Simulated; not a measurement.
Effective masses and thermopower of C (I4_1/amd)

Given:

```
CELL_PARAMETERS angstrom
      0.00000     1.74570     1.78518
      1.74570     0.00000     1.78518
      1.74570     1.74570     0.00000
ATOMIC_POSITIONS crystal
  C  0.00000 0.00000 0.00000
  C  0.25000 0.25000 0.25000
```

These are PBE, rigid bands (plane waves, PAW, scalar-relativistic) values and carry that method's errors. Condition of this run: biaxial stress in (001) of 22 GPa (compression positive) (the target of the relaxation). Geometry: cell and atoms relaxed with PBEsol, then loaded as said.

```
Property                                                                                                                                                          Result
---------------------------------------------------------------------------------------------------------------------------------------  -------------------------------
band gap                                                                                                                                                         3.93 eV
electron conductivity mass (300 K, dilute)                                                                                               0.50 (x), 0.50 (y), 0.30 (z) mₑ
hole conductivity mass (300 K, dilute)                                                                                                   0.51 (x), 0.51 (y), 0.31 (z) mₑ
effective density of states N_c (300 K)                                                                                                                      3.9e19 cm⁻³
effective density of states N_v (300 K)                                                                                                                      2.1e19 cm⁻³
density-of-states mass, electrons                                                                                                                                1.35 mₑ
density-of-states mass, holes                                                                                                                                    0.88 mₑ
Seebeck coefficient, n-type 1e19 cm⁻³, 300 K                                                                                                                   -331 μV/K
best n-type power factor at 300 K for τ = 10 fs (best axis; densities from 1e16 to 1e21 cm⁻³ tried, whether or not they can be reached)       21 μW/(cm·K²) at 1e20 cm⁻³
Seebeck coefficient, p-type 1e19 cm⁻³, 300 K                                                                                                                    276 μV/K
best p-type power factor at 300 K for τ = 10 fs (best axis; densities from 1e16 to 1e21 cm⁻³ tried, whether or not they can be reached)      9.1 μW/(cm·K²) at 3e19 cm⁻³
```

Rigid bands; masses and Seebeck coefficients take one relaxation time τ for all states and one kind of carrier; polarons and phonon drag are left out. Spin-orbit coupling is left out. Geometry: cell and atoms relaxed with PBEsol.
